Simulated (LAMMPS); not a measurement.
System: a symmetric tilt boundary about [1-10] in Cu (fcc), boundary plane (112) of one grain on (-1-12) of the other.

Method: classical force field (static), pair style meam, file AlSiMgCuFe.meam; code LAMMPS.

Starting crystal:

```cif
data_Cu4
_chemical_formula_sum 'Cu4'
_space_group_name_H-M_alt 'Fm-3m'
_space_group_IT_number 225
_space_group_name_Hall '-F 4 2 3'
_cell_length_a 3.62000
_cell_length_b 3.62000
_cell_length_c 3.62000
_cell_angle_alpha 90.000
_cell_angle_beta 90.000
_cell_angle_gamma 90.000
loop_
_atom_site_label
_atom_site_type_symbol
_atom_site_symmetry_multiplicity
_atom_site_Wyckoff_symbol
_atom_site_fract_x
_atom_site_fract_y
_atom_site_fract_z
_atom_site_occupancy
Cu1 Cu 4 a 0.00000 0.00000 0.00000 1
```

Question: Predict the disorientation (full cubic symmetry), the excess volume.

Answer: disorientation (full cubic symmetry): 60.00 °; excess volume: 0.20 Å.
